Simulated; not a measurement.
Functionals compared on H on the 1x1 (110) surface of zinc-blende GaAs (cut with top plane As + Ga), one in a 2x1 cell, started at the site 'top Ga', in the program (plane waves, PAW). The structure was relaxed with PBE; the other rows are single points on it, each with its references at the same level. Cutoff 420 eV (500 eV for r2SCAN). The points keep PBE's geometry, so the relaxation of a polaron and the settling of charge on one site are left out. HSE06 used the coarser mesh 2x3x1.

Model: 21-atom slab, 8.6 Å thick at the start under the adsorbate (thin: gaps and levels are the slab's own), 3x4x1 mesh, Fermi-Dirac 0.01 eV, dipole correction, 8 atoms held, the rest relaxed; symmetry of the start imposed; spin-polarised, ending with about 0.8 μB a cell, a value that depends on the mesh; orders that need a larger cell were not tried, no spin-orbit, no U, no dispersion correction. The slab shows no gap on its mesh. These notes are the PBE run's. r2SCAN: The program's check for a lower electronic state was not made. HSE06: The program's check for a lower electronic state was not made. Adsorption energies are against ½ H2(g). A negative adsorption energy means that the adsorbate is more stable on the surface than in its reference.

```csv
functional,adsorption energy (eV)
PBE,0.83
RPBE,0.89
r2SCAN,0.85
HSE06,1.03
```

The program is an electronic-structure code.
